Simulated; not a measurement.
Base system: K2Sn2O3 (space group R-3m, No. 166; a = 6.0216 Å, c = 14.0887 Å (hexagonal axes)).

Levels (PAW): PBEsol (420 eV, no spin-orbit coupling); r2SCAN (500 eV, without spin-orbit coupling); HSE06 (420 eV, no spin-orbit coupling).

At the geometry relaxed with PBEsol, these levels gave the following band gaps, in shuffled order: (a) 0.98 eV, (b) 1.70 eV, (c) 1.32 eV.

Q: Match each gap to its level.

A: (a) PBEsol; (b) HSE06; (c) r2SCAN.

Single points use the geometry relaxed with PBEsol. Whether these cells are dynamically stable was not tested.
